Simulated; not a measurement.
# Response to strain in PtGe

The parent structure is PtGe (space group Pnma, No. 62; a = 5.8187 Å, b = 3.7571 Å, c = 6.1752 Å). Axes: x, y, z lie along a, b, c of the conventional cell.

Strains are applied to the cell and any free atomic positions relax; under biaxial strain the out-of-plane vector relaxes too; under stress the whole cell relaxes.

Method: Kohn–Sham DFT with the PBE functional, run with PAW and 420 eV plane waves, without spin-orbit coupling.

```csv
case,shortest interatomic distance,space group
base,2.508 Å,Pnma (No. 62)
"biaxial strain −1.42 %, plane normal [001], relaxed out of plane",2.500 Å,Pnma (No. 62)
"biaxial strain −1.16 %, plane normal [001], relaxed out of plane",2.502 Å,Pnma (No. 62)
"biaxial strain +3.10 %, plane normal [001], relaxed out of plane",2.519 Å,Pnma (No. 62)
isotropic strain −1.89 %,2.488 Å,Pnma (No. 62)
tensor shear ε_yz = +1.39 %,2.508 Å,P2_1/c (No. 14)
"uniaxial stress, 1 GPa tension along x",2.513 Å,Pnma (No. 62)
tensor shear ε_xy = +1.82 %,2.506 Å,P2_1/c (No. 14)
"uniaxial stress, 1 GPa compression along z",2.509 Å,Pnma (No. 62)
"uniaxial stress, 0.5 GPa tension along z",2.508 Å,Pnma (No. 62)
```

Without a gap, meshes like the base's 8×12×8 leave anisotropic stresses uncertain by several tenths of a GPa, and small strain energies with them. Beyond what the load breaks, stability against distortions was not tested. The final runs are not spin-polarised.
